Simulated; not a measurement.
Functionals compared on CH3 on the 1x1 (111) surface of fcc Cu, one in a 2x2 cell, started at the site 'hollow Cu-Cu-Cu over Cu at depth 4.1 Å', in the program (plane waves, PAW). The structure was relaxed with PBE; the other rows are single points on it, each with its references at the same level. Cutoff 420 eV.

Model: 20-atom slab, 6.2 Å thick at the start under the adsorbate (thin: gaps and levels are the slab's own), 6x6x1 mesh, Fermi-Dirac 0.1 eV, dipole correction, 8 atoms held, the rest relaxed; symmetry of the start imposed; spin-polarised, no spin-orbit, no U, no dispersion correction. The starting moment vanished. At the end it is bonded to 3 Cu. In PBE it is, or lies within 0.03 eV of, the lowest of the starts that converged. These notes are the PBE run's. Adsorption energies are against CH4(g) − ½ H2(g). A negative adsorption energy means that the adsorbate is more stable on the surface than in its reference.

```
functional  adsorption energy (eV)  work function of the top face (eV)  change of the work function (eV)  magnetic moment of the cell (μB)         rough cost of the single point
----------  ----------------------  ----------------------------------  --------------------------------  --------------------------------  -------------------------------------
PBE                           1.15                                3.71                             -1.06                              0.00                                      –
RPBE                           ___                                 ___                               ___                              0.00  about 4 core-minutes (a rough figure)
```

Q: What belongs in the gaps?

A: 
- RPBE, adsorption energy (eV): 1.41
- RPBE, work function of the top face (eV): 3.61
- RPBE, change of the work function (eV): -0.99

The program is a first-principles code.
